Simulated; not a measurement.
Results of RPBE (plane waves, PAW) for CsCl-type FeAl.

Run with plane-wave cutoff 520 eV, 18×18×18 k mesh, Fermi–Dirac smearing 0.05 eV, no spin polarisation, scalar-relativistic PAW data made under PBE.

A third-order Birch–Murnaghan fit to the energies gives V0 = 12.081 Å³/atom, B0 = 170 GPa, B′ = 4.2.

| V (Å³/atom) | P (GPa) |
|---|---|
| 11.356 | [?] |
| 11.597 | 7.56 |
| 11.839 | [?] |
| 12.081 | 0.01 |
| 12.322 | [?] |
| 12.564 | -6.12 |
| 12.805 | [?] |

### Question
Estimate the withheld pressures from this fit; the answers are the runs' own values.

### Answer

- 11.356, P (GPa): 11.98
- 11.839, P (GPa): 3.59
- 12.322, P (GPa): -3.21
- 12.805, P (GPa): -8.73

The formula P = (3/2) B0 (x^(7/3) − x^(5/3)) [1 + (3/4)(B′ − 4)(x^(2/3) − 1)] with x = V0/V meets the computed pressures within 0.03 GPa when these rounded values are put in.

Measured, for comparison: bulk modulus 152 GPa (room temperature, not corrected to a static lattice; as tabulated in Yamada et al. (2019), arXiv:1910.09660); equilibrium volume per atom 12.32 Å³/atom (room temperature, not corrected to a static lattice; as tabulated in Liu et al. (2023), doi:10.1107/s2414314623010659). Computed (rounded) less measured: bulk modulus +12 %, equilibrium volume per atom -1.9 %. A static lattice is as a rule a little smaller and stiffer than an uncorrected measurement, which narrows both differences here.

The computed numbers hold no vibrational or temperature effects. They belong to the non-magnetic state: gradient-corrected functionals as a rule put a ferromagnetic state of FeAl lower, which was not run here, so the differences from measurement are not those of RPBE's own ground state.

Computing time: very roughly 50 core-seconds.
